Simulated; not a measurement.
Starting structure for Co on the 1x1 (110) surface of zinc-blende InP (cut with top plane In + P), one in a 2x1 cell, started at the site 'bridge In-P (span 5.2 Å)'.

Host crystal: zinc-blende InP, with a band gap (PBE, scalar-relativistic without spin-orbit coupling).

```xyz
21
Lattice="8.4287 0.0000 0.0000 0.0000 5.9600 0.0000 0.0000 0.0000 27.5000" Properties=species:S:1:pos:R:3 pbc="T T T"
In     2.1072     3.2797     9.9715
In     6.3215     3.2797     9.9715
P      0.0000     4.5328     9.3145
P      4.2144     4.5328     9.3145
In     0.0000    -0.1360    11.5677
In     4.2144    -0.1360    11.5677
P      2.1072     1.3599    11.6470
P      6.3215     1.3599    11.6470
In     2.1072     2.8716    13.7501
In     6.3215     2.8716    13.7501
P      0.0000     4.3858    13.7499
P      4.2144     4.3858    13.7499
In     0.0000    -0.1360    15.9322
In     4.2144    -0.1360    15.9322
P      2.1072     1.3598    15.8531
P      6.3215     1.3598    15.8531
In     2.1072     3.2796    17.5286
In     6.3215     3.2796    17.5286
P      0.0000     4.5328    18.1854
P      4.2144     4.5328    18.1854
Co     1.0536     0.9262    18.9654
```

The numbers are results of PBE (plane waves to 420 eV, PAW), not measurements.

Slab: 21 atoms, 8.9 Å thick at the start under the adsorbate (thin: gaps and levels are the slab's own); k 3x4x1, smearing 0.01 eV, dipole-corrected; 8 atoms held, the rest relaxed; no symmetry held; spin-polarised, no spin-orbit, no U, no dispersion correction. Held atoms (counted from 1): 1, 2, 3, 4, 5, 6, 7, 8.

**Question.** Which atoms move most when this structure relaxes, how far, and what energy is gained?

**Answer.** the energy falls by 1.98 eV; the adsorbate ended below the top plane of the host. The run ends with a moment of 1.0 μB a cell, a value that depends on the mesh. At the end it is bonded to 3 In + 3 P. In PBE it is, or lies within 0.03 eV of, the lowest of the starts that converged. Moves over a fifth of the largest (Å, atoms counted from 1):

```csv
atom,Δx,Δy,Δz
Co21,1.05,-0.81,-1.47
In17,0.00,-0.55,0.39
In18,0.00,0.25,0.57
P19,0.53,0.24,0.04
P20,-0.54,0.25,0.05
```

Path of the relaxation:

| step | E − E_final (eV) |
|---|---|
| 1 | 1.984 |
| 3 | 1.397 |
| 6 | 1.056 |
| 8 | 0.615 |
| 11 | 0.372 |
| 13 | 0.128 |
| 16 | 0.004 |
| 18 | 0.000 |
